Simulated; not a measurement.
# (AlN)3/(MgO)5 wurtzite (10-10) superlattice on AlN (MgO held in this type, which need not be the stable form)

A (10-10) superlattice of 3 layers of AlN and 5 of MgO (both in the wurtzite type), in-plane lattice that of AlN; the cell holds Al6N6Mg10O10 (MgO held in this type, which need not be the stable form). Offsets are the edge of MgO less that of AlN.

Methods: PBE (plane waves to 420 eV, PAW); HSE06 (plane waves to 420 eV, PAW). Geometries and values that name no level are of the first. No spin–orbit coupling; PBE gaps are too small against experiment. Its k-point mesh 8×5×1, Fermi–Dirac width 0.01 eV. HSE06 ran on meshes of its own (6×4×4); its edges and gaps are taken over the mesh and over extra points off it, mostly where PBE has its edges.

```
Quantity                                                                         Result
------------------------------------------------------------------  -------------------
period                                                                          22.97 Å
in-plane lattice vector                                                         3.130 Å
PBE gap of the superlattice over the mesh and listed points off it              2.09 eV
valence offset, MgO less AlN (PBE)                                             -1.80 eV
valence offset, MgO less AlN (HSE06 edges on the PBE line-up)                  -2.12 eV
conduction offset, MgO less AlN (HSE06 edges on the PBE line-up)               -2.34 eV
alignment (HSE06 edges on the PBE line-up)                          type II (staggered)
```

```
CELL_PARAMETERS angstrom
      3.13023     0.00000     0.00000
      0.00000     5.01815     0.00000
      0.00000     0.00000    22.96665
ATOMIC_POSITIONS crystal
  Al 0.00000 0.98973 0.00175
  N  0.00000 0.36180 0.00350
  Al 0.50000 0.47985 0.04098
  N  0.50000 0.86205 0.03867
  Al 0.50000 0.98146 0.11821
  N  0.50000 0.36263 0.12011
  Al 0.00000 0.48146 0.15876
  N  0.00000 0.86263 0.15686
  Al 0.00000 0.97985 0.23600
  N  0.00000 0.36205 0.23831
  Al 0.50000 0.48973 0.27523
  N  0.50000 0.86180 0.27348
  Mg 0.50000 0.99219 0.35671
  O  0.50000 0.39436 0.35374
  Mg 0.00000 0.50034 0.40157
  O  0.00000 0.89526 0.40446
  Mg 0.00000 0.99978 0.48670
  O  0.00000 0.39612 0.48470
  Mg 0.50000 0.50014 0.53151
  O  0.50000 0.89601 0.53308
  Mg 0.50000 0.00012 0.61592
  O  0.50000 0.39616 0.61458
  Mg 0.00000 0.50012 0.66105
  O  0.00000 0.89616 0.66239
  Mg 0.00000 0.00014 0.74547
  O  0.00000 0.39601 0.74389
  Mg 0.50000 0.49978 0.79028
  O  0.50000 0.89612 0.79228
  Mg 0.50000 0.00034 0.87541
  O  0.50000 0.39526 0.87251
  Mg 0.00000 0.49219 0.92027
  O  0.00000 0.89436 0.92324
```
